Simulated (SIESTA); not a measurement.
Worked example: self-consistent single point of BaN₂ (C2/c, 6 atoms in the cell) in SIESTA.

Method of the run: LDA PW92, numerical atomic orbitals DZP, PseudoDojo LDA standard norm-conserving potentials (rewritten from UPF to PSML) run with SIESTA 5.4.2.

```
CELL_PARAMETERS angstrom
      3.60853    -2.24007     0.00000
      3.60853     2.24007     0.00000
     -1.91796     0.00000     7.10333
ATOMIC_POSITIONS crystal
  Ba 0.20407 0.79593 0.75000
  Ba 0.79593 0.20407 0.25000
  N  0.44393 0.15001 0.54520
  N  0.55607 0.84999 0.45480
  N  0.84999 0.55607 0.95480
  N  0.15001 0.44393 0.04520
```

Reference input (self-consistent single point, DFT, GGA PBEsol, numerical atomic orbitals DZP, PseudoDojo PBEsol standard norm-conserving potentials (rewritten from UPF to PSML)): XC.functional = GGA; XC.authors = PBEsol; potentials = PseudoDojo PBEsol standard; PAO.BasisSize = DZP; PAO.EnergyShift = 0.005 Ry; MeshCutoff = 400 Ry; kgrid.MonkhorstPack = 6 6 4; OccupationFunction = FD; ElectronicTemperature = 100 meV; MaxSCFIterations = 150; SCF.Mixer.Method = Broyden; SCF.Mixer.Weight = 0.25. This run's input differs from it in these lines:

```diff
@@ -1,2 +1,2 @@
-# files in the folder: Ba.psml N.psml (PseudoDojo PBEsol standard)
+# files in the folder: Ba.psml N.psml (PseudoDojo LDA standard)
 SystemName  BaN2
@@ -26,4 +26,4 @@
 
-XC.functional                GGA
-XC.authors                   PBEsol
+XC.functional                LDA
+XC.authors                   PW92
 PAO.BasisSize                DZP
```

Log, with long lists cut:

```
        iscf     Eharris(eV)        E_KS(eV)     FreeEng(eV)     dDmax    Ef(eV) dHmax(eV)
   scf:    1    -2625.482578    -2649.912782    -2650.107177  0.800600 -6.036790  6.313463
   scf:    2    -2655.279750    -2653.019321    -2653.180332  0.567119 -4.962097  2.316909
   scf:    3    -2653.827486    -2653.586985    -2653.733259  0.447601 -4.357655  0.408480
   scf:    4    -2653.613571    -2653.607283    -2653.756632  0.029016 -4.369347  0.228573
   scf:    5    -2653.601249    -2653.609597    -2653.756325  0.082916 -4.269989  0.209713
   [... 9 lines left out ...]
   scf:   15    -2653.612692    -2653.612692    -2653.760881  0.000227 -4.311014  0.001143
   scf:   16    -2653.612692    -2653.612692    -2653.760881  0.000082 -4.311001  0.000389
   scf:   17    -2653.612692    -2653.612692    -2653.760881  0.000026 -4.310990  0.000150
   scf:   18    -2653.612692    -2653.612692    -2653.760881  0.000009 -4.310982  0.000076
SCF Convergence by DM+H criterion
max |DM_out - DM_in|         :     0.0000089639
max |H_out - H_in|      (eV) :     0.0000759763
SCF cycle converged after 18 iterations

Using DM_out to compute the final energy and forces

siesta: E_KS(eV) =            -2653.6127

siesta: E_KS - E_eggbox =     -2653.6127

siesta: Atomic forces (eV/Ang):
     1   -0.000000    0.259122   -0.000022
     2    0.000000   -0.259122    0.000022
     3    1.464713    2.799808    2.011207
     4   -1.464713   -2.799808   -2.011207
     5   -1.464686    2.799756   -2.011162
     6    1.464686   -2.799756    2.011162
   Tot   -0.000000   -0.000000    0.000000
   Max    2.799808
   Res    1.767770    sqrt( Sum f_i^2 / 3N )
   Max    2.799808    constrained

   [... lines left out ...]
siesta: FreeEng =     -2653.760881
siesta: Cell volume =        114.837566 Ang**3
siesta:          -8.01957644        106.72372777  kBar
   [... lines left out ...]
   4  5.574   1.351   0.178   1.368   1.477   1.568  -0.094  -0.168  -0.226
   [... 5 lines left out ...]

mulliken: Qtot =       40.000

Mulliken Atomic Populations:
Atom #   charge [q] valence [e]  Species
     1     1.148576    8.851424  Ba
     2     1.148576    8.851424  Ba
     3    -0.574289    5.574289  N
     4    -0.574289    5.574289  N
     5    -0.574287    5.574287  N
     6    -0.574287    5.574287  N
 Total     0.000000
```

The run converged in 18 iterations. Against the reference run the pressure goes from 1.81 to -0.80 GPa and the largest force goes from 4.160 to 3.746 eV/Å.

The starting cell comes from a database of computed structures (which also holds hypothetical and non-ambient phases and stackings), without a prior relaxation at this level. Its lattice was rescaled by a random factor within 2.5 % of one. Values carry the incompleteness of an atom-centred basis. Forces in this geometry exceed 1 eV/Å. The run gives no clean gap (levels at the Fermi energy touch, overlap or are partly filled at this smearing), which alone does not show that the compound is a metal.

Cost on one core of a shared machine: roughly 70 s.
